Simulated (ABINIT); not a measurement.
Worked example: self-consistent single point of BN (F-43m, 2 atoms in the cell) in ABINIT.

Level of theory: PBE, norm-conserving pseudopotentials (PseudoDojo nc-sr-05 PBE standard) (plane waves; ABINIT).

```xyz
2
Lattice="0.0000 1.7925 1.7925 1.7925 0.0000 1.7925 1.7925 1.7925 0.0000" Properties=species:S:1:pos:R:3 pbc="T T T"
B      0.0000     0.0000     0.0000
N      2.6888     2.6888     2.6888
```

Reference input (self-consistent single point, DFT, PBE, plane waves, norm-conserving pseudopotentials (PseudoDojo nc-sr-05 PBE standard)): pseudos = [B.upf, N.upf]; ecut = 42 Ha; ixc = 11; occopt = 1; ngkpt = 13 13 13; nshiftk = 1; shiftk = 0 0 0; potentials = PseudoDojo nc-sr-05 PBE standard; nband = 8; kptopt = 1; nstep = 80; toldfe = 1e-09 Ha. This run's input differs from it in these lines:

```diff
@@ -20,3 +20,3 @@
 kptopt 1
-ngkpt 13 13 13
+ngkpt 6 6 6
 nshiftk 1
```

Output, abridged:

```
--- !BeginCycle
solver: {iscf: 7, nstep: 80, nline: 4, wfoptalg: 0, }
tolerances: {toldfe: 1.00E-09, }
...

     iter   Etot(hartree)      deltaE(h)  residm     vres2
 ETOT  1  -13.354979820991    -1.335E+01 2.059E-01 1.477E+02
 ETOT  2  -13.371975067193    -1.700E-02 8.908E-03 1.150E+02
 ETOT  3  -13.401943473576    -2.997E-02 3.138E-03 2.394E-01
 ETOT  4  -13.402007395967    -6.392E-05 4.679E-04 9.504E-04
 ETOT  5  -13.402007471682    -7.572E-08 8.642E-05 6.025E-05
 ETOT  6  -13.402007482985    -1.130E-08 2.979E-05 1.938E-07
 ETOT  7  -13.402007483004    -1.896E-11 5.567E-06 1.203E-09
 ETOT  8  -13.402007483005    -1.990E-13 2.152E-06 7.151E-11
 At SCF step    8, etot is converged :
  for the second time, diff in etot=  1.990E-13 < toldfe=  1.000E-09

 Cartesian components of stress tensor (hartree/bohr^3)
  sigma(1 1)= -4.30601500E-04  sigma(3 2)=  0.00000000E+00
  sigma(2 2)= -4.30601500E-04  sigma(3 1)=  0.00000000E+00
  sigma(3 3)= -4.30601500E-04  sigma(2 1)=  0.00000000E+00

 ----iterations are completed or convergence reached----

 reduced coordinates (array xred) for    2 atoms
       0.000000000000      0.000000000000      0.000000000000
       0.750000000000      0.750000000000      0.750000000000
 cartesian forces (eV/Angstrom) at end:
    1     -0.00000000000000    -0.00000000000000     0.00000000000000
    2      0.00000000000000     0.00000000000000    -0.00000000000000
 frms,max,avg= 9.7839265E-28 1.5328467E-27   0.000E+00  0.000E+00  0.000E+00 e/A
   [... lines left out ...]
 Fermi (or HOMO) energy (eV) =   8.55340   Average Vxc (eV)= -13.03682
   [... lines left out ...]
total_energy        : -1.34020074830046E+01
total_energy_eV     : -3.64687170114632E+02
band_energy         :  1.64751831079418E-01
...

-Cartesian components of stress tensor (GPa)         [Pressure=  1.2669E+01 GPa]
- sigma(1 1)= -1.26687314E+01  sigma(3 2)=  0.00000000E+00
- sigma(2 2)= -1.26687314E+01  sigma(3 1)=  0.00000000E+00
- sigma(3 3)= -1.26687314E+01  sigma(2 1)=  0.00000000E+00

 Calculation completed.
```

The run converged in 8 iterations. Against the reference run the free energy goes up by 2.0 meV/atom, the pressure moves little (12.63 to 12.67 GPa) and the gap on the mesh goes from 4.641 to 4.563 eV. The smaller gap is no loss from the coarser mesh: zinc-blende BN has its conduction-band minimum at X, which the even 6 6 6 mesh contains and the odd 13 13 13 mesh misses, so the reference run's gap is too large.

The starting cell comes from a database of computed structures (which also holds hypothetical and non-ambient phases and stackings), without a prior relaxation at this level. Its lattice was rescaled by a random factor within 2.5 % of one. With a pressure of about 13 GPa the cell is away from its equilibrium volume at this level.
